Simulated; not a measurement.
The parent structure is InAs in the zinc blende structure (space group F-43m, No. 216; a = 6.1863 Å). Axes: x, y, z lie along the cube axes.

Method: PBE, PAW, 420 eV (no spin-orbit coupling).

Strains are applied to the cell and any free atomic positions relax; under biaxial strain the out-of-plane vector relaxes too.

One change was made to it. Results:

| quantity | base | after |
|---|---|---|
| pressure (mean of the normal stresses, compression positive) | 0.0 GPa | 1.9 GPa |
| shortest interatomic distance | 5.062 bohr | 4.990 bohr |
| energy relative to the base (free energy F) | 0 meV/atom | +13 meV/atom |
| band gap | zero | zero |

Which change produced these results?
A) biaxial strain −0.42 %, plane normal [111], relaxed out of plane
B) biaxial strain +2.08 %, plane normal [111], relaxed out of plane
C) biaxial strain −2.50 %, plane normal [111], relaxed out of plane

C, biaxial strain −2.50 %, plane normal [111], relaxed out of plane. For comparison, the energy relative to the base in the other runs: biaxial strain +2.08 %, plane normal [111], relaxed out of plane gives +7.9 meV/atom; biaxial strain −0.42 %, plane normal [111], relaxed out of plane gives +0.3 meV/atom.

A case with no gap was solved on a k-mesh chosen for an insulator, which is coarse for it. No phonon test of stability was made. The final runs are not spin-polarised. Gaps under 0.05 eV, about the width of the smearing, are given as zero. The zero or small gap of InAs can change with the level of theory.
